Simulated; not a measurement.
This concerns the surface energy of the Ru(0001) slab, the mean of its two faces. Reaction: 6 Ru (hcp) → cell A.

Cell A: a slab of Ru (hcp, P6₃/mmc) cut along (0001), 6 atoms, hexagonal cell of 2.72 Å (6.4 Å²), symmetry P-3m1, 10.6 Å thick under 16 Å of vacuum, in-plane vectors held at the crystal's; planes from bottom to top: Ru × 6; all atoms within 0.5 Å of the crystal's sites, so no reconstruction; spin state with PBE: run without spin, k-point mesh 19×19×1.
```
Ru
1.0
    2.72180     0.00000     0.00000
    1.36090     2.35714     0.00000
    0.00000     0.00000    26.73468
Ru
6
Direct
  0.66667   0.66667   0.37907
  0.33333   0.33333   0.30204
  0.66667   0.66667   0.54053
  0.33333   0.33333   0.45947
  0.66667   0.66667   0.69796
  0.33333   0.33333   0.62093
```

Reference: Ru (hcp, P6₃/mmc), 2 atoms in the cell, a perfect crystal on lattice vectors that match the other cells'; spin state with PBE: run without spin, k-point mesh 19×19×11 on the run's own vectors.

Computed with an electronic-structure code (plane waves, PAW), its PAW set soft_1, cutoff 420 eV, 500 eV for r2SCAN. The structures are at rest with PBE, within the held lattices; other levels are single points on them. Neutral cells; Fermi-Dirac smearing of at most 0.10 eV in the solids, energies taken to zero width. The lattices are those relaxed with PBE, so at other levels the solids can be strained, which adds to the spread. A dispersion term (D3(BJ), or D4 for r2SCAN) was computed beside these levels and is taken off wherever the name lacks it. No zero-point or thermal terms. Cells are local rest points, mostly with their start's symmetry. Values are for these cell sizes.

**Question.** Predict the value from PBE.

**Answer.** 2.62 J/m², for 6 Ru (hcp) → cell A.

**Question.** How does the value move with the functional?

**Answer.** 
```csv
Level,value (J/m²),less PBE
PBE+D3(BJ),3.43,0.81
r2SCAN+D4,3.07,0.45
```

The levels span 0.81 J/m², from PBE (2.62) to PBE+D3(BJ) (3.43).

The program is a quantum-chemistry and plane-wave code.
